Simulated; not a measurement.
Defect: interstitial Ge in rhombohedral GeTe, charge state +2. All values below come from PBE, PAW (plane waves to 420 eV).

54-site cell at the relaxed PBE lattice, one k-point at (0.125, 0.250, 0.250), smearing 0.01 eV, spin-restricted, no finite-size correction. Energies are static. Spin-orbit coupling is left out. The charge state is imposed; whether it is stable for some Fermi level was not computed. Sites that were not tried may lie lower. The start lies 0.38 eV above the lowest site run (PBE).

Barriers: single points on a 2×2×2 k-point mesh shifted by half a step along c at the bands' geometries (they differ from the bands' own by up to 0.08 eV, and are uncertain by about as much).

Relaxed starting cell (atoms counted from 1):

```xyz
55
Lattice="12.6794 0.0000 0.0000 -6.3397 10.9807 0.0000 0.0000 0.0000 10.9228" Properties=species:S:1:pos:R:3 pbc="T T T"
Ge     1.6490     1.4796    -1.3740
Ge    -0.0354     4.9714     1.2033
Ge    -2.0502     8.5774     1.1627
Ge     6.3936     1.2812     1.1111
Ge     4.2502     4.8552     1.0789
Ge     2.1261     8.5510     1.1856
Ge    10.5769     1.2145     1.1169
Ge     8.4831     4.9085     1.1691
Ge     6.3354     8.4515     1.0419
Te    -0.0504    -0.0364     2.5808
Te    -2.1470     3.7178     2.6970
Te    -4.2608     7.3407     2.6215
Te     4.1794     0.0472     2.5820
Te     2.0441     3.6400     2.5574
Te    -0.0288     7.4891     2.7689
Te     8.3943     0.0051     2.6456
Te     6.3007     3.6624     2.6343
Te     4.2048     7.2898     2.5920
Ge     0.0127     2.3917     4.7471
Ge    -2.0388     6.0039     4.6974
Ge    -4.1390     9.7660     4.7355
Ge     4.2791     2.4467     4.8099
Ge     2.1099     6.0899     4.8004
Ge     0.0450     9.6990     4.7463
Ge     8.4794     2.3343     4.7477
Ge     6.4436     6.1258     4.6737
Ge     4.1836     9.7568     4.7656
Te     2.1077     1.1821     6.2222
Te    -0.0188     4.8187     6.2537
Te    -2.1186     8.5371     6.2572
Te     6.3188     1.2470     6.3043
Te     4.2270     4.9117     6.2814
Te     2.0731     8.5074     6.2640
Te    10.5593     1.1751     6.2590
Te     8.4405     4.8531     6.1466
Te     6.3167     8.5463     6.2037
Ge     0.1109    -0.3608     8.2936
Ge    -2.2438     3.7681     8.3664
Ge    -4.2449     7.1468     8.2878
Ge     4.3632    -0.1808     8.2368
Ge     2.4069     3.8828     8.3592
Ge     0.0198     7.3101     8.3979
Ge     8.5097     0.0106     8.4130
Ge     6.4326     3.5956     8.2602
Ge     4.2730     7.3242     8.4550
Te    -0.4595     2.8816    10.2704
Te    -2.2056     6.1263     9.8723
Te    -4.1601     9.4762     9.7833
Te     4.4126     2.4758     9.8320
Te     2.0937     6.1477     9.9501
Te     0.0173     9.7179     9.8815
Te     8.3943     2.4406     9.8839
Te     6.3135     6.0594     9.8818
Te     4.2491     9.8019     9.9164
Ge     2.0450     1.2059     1.2828
```
Cell charge +2.

End state 1 differs by these moves (Å; atoms that move under 0.08 Å are left out):

| atom | element | Δx | Δy | Δz |
|---|---|---|---|---|
| 1 | Ge | 2.09 | -1.42 | 1.64 |
| 2 | Ge | 0.02 | -0.02 | -0.09 |
| 3 | Ge | 0.02 | -0.07 | 0.21 |
| 4 | Ge | 0.05 | -0.05 | 0.15 |
| 6 | Ge | 0.08 | -0.02 | -0.11 |
| 9 | Ge | 0.05 | 0.07 | 0.00 |
| 11 | Te | 0.00 | -0.06 | -0.07 |
| 13 | Te | 0.23 | -0.09 | 0.46 |
| 15 | Te | 0.11 | -0.20 | -0.07 |
| 16 | Te | 0.09 | -0.05 | 0.02 |
| 20 | Ge | 0.00 | 0.08 | 0.04 |
| 21 | Ge | -0.06 | 0.00 | 0.07 |
| 23 | Ge | 0.07 | 0.04 | 0.05 |
| 24 | Ge | -0.02 | 0.04 | 0.09 |
| 25 | Ge | 0.06 | 0.11 | -0.05 |
| 26 | Ge | -0.09 | -0.02 | 0.13 |
| 33 | Te | 0.13 | -0.01 | 0.11 |
| 35 | Te | 0.05 | -0.02 | 0.10 |
| 36 | Te | 0.00 | -0.04 | 0.09 |
| 37 | Ge | -0.23 | 0.40 | 0.01 |
| 38 | Ge | 0.08 | -0.03 | 0.11 |
| 40 | Ge | 0.00 | 0.17 | -0.15 |
| 41 | Ge | -0.30 | -0.17 | -0.01 |
| 44 | Ge | 0.04 | 0.11 | 0.09 |
| 45 | Ge | -0.05 | 0.00 | -0.08 |
| 46 | Te | 0.48 | -0.46 | -0.36 |
| 47 | Te | 0.06 | 0.02 | 0.06 |
| 48 | Te | -0.28 | 0.18 | -0.16 |
| 49 | Te | -0.16 | 0.00 | -0.14 |
| 51 | Te | 0.02 | 0.08 | -0.10 |
| 52 | Te | 0.08 | -0.02 | 0.04 |
| 55 | Ge | -0.38 | 0.23 | -0.18 |

What forward and backward barriers to end state 1 does PBE, PAW give?

forward 0.45 eV, backward 0.83 eV; at the saddle point atom 1 has neighbours Ge at 2.43; 2 Te at 2.69, Te at 3.07 Å. The saddle point's order was not checked.

End state 2 differs by these moves (Å; atoms that move under 0.08 Å are left out):

```csv
atom,element,Δx,Δy,Δz
1,Ge,0.57,-0.21,2.16
2,Ge,0.03,-0.08,-0.15
3,Ge,0.00,-0.11,-0.13
4,Ge,0.11,-0.01,-0.10
6,Ge,0.00,-0.04,-0.11
7,Ge,-0.10,0.03,-0.08
8,Ge,0.01,-0.17,-0.06
10,Te,-0.13,-0.06,-0.16
11,Te,0.04,-0.09,-0.09
13,Te,0.16,-0.07,-0.21
14,Te,0.06,0.04,-0.13
15,Te,0.00,-0.18,-0.17
19,Ge,0.00,0.10,0.21
21,Ge,-0.10,-0.52,-0.04
22,Ge,0.00,0.08,0.09
23,Ge,0.04,0.06,-0.09
24,Ge,-0.01,0.09,-0.08
25,Ge,-0.02,0.09,-0.01
26,Ge,-0.13,-0.08,0.05
27,Ge,0.07,0.04,-0.08
28,Te,0.02,0.21,0.44
29,Te,0.03,0.12,0.03
33,Te,0.01,0.05,-0.07
37,Ge,-0.08,0.36,0.13
38,Ge,0.17,-0.07,-0.04
39,Ge,0.06,0.16,0.06
40,Ge,-0.13,0.18,0.19
41,Ge,-0.29,-0.19,0.05
42,Ge,0.04,0.05,0.06
44,Ge,-0.03,0.12,0.07
46,Te,0.43,-0.41,-0.39
47,Te,0.08,-0.02,-0.03
48,Te,-0.08,0.24,0.10
49,Te,-0.18,-0.02,0.03
51,Te,0.03,0.08,0.05
52,Te,0.06,0.06,-0.03
54,Te,-0.07,-0.04,-0.01
55,Ge,0.02,-0.40,2.59
```

Predict the forward and backward barriers to end state 2 from PBE, PAW.

forward 0.26 eV, backward 0.65 eV; at the saddle point atom 55 has neighbours Ge at 2.51; Te at 2.77, Te at 2.78, Te at 2.82 Å. The saddle point's order was not checked.
